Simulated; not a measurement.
The (111) surface of fcc Rh, top plane shifted to the other hollow (bottom of the slab: a bare face, its two planes held)

Computed with PBE (plane waves to 420 eV, PAW).

Slab: 6 atoms, 11.6 Å thick at the start with caps and adatoms (thin: gaps and levels are the slab's own); k 16x16x1, smearing 0.1 eV, dipole-corrected; 2 atoms held, the rest relaxed; symmetry of the start imposed; no spin, no spin-orbit, no U. In PBE it lies 0.05 eV a 1x1 cell over the lowest computed structure of the same composition (clean 1x1).

- work function of the top face = 5.23 eV
- energy released by relaxation = 0.54 eV (from a start with the top plane set too far out, which then moved in by 0.54 Å; not the relaxation of a bulk-cut face)
- cost = around 2.2 core-minutes (rough)
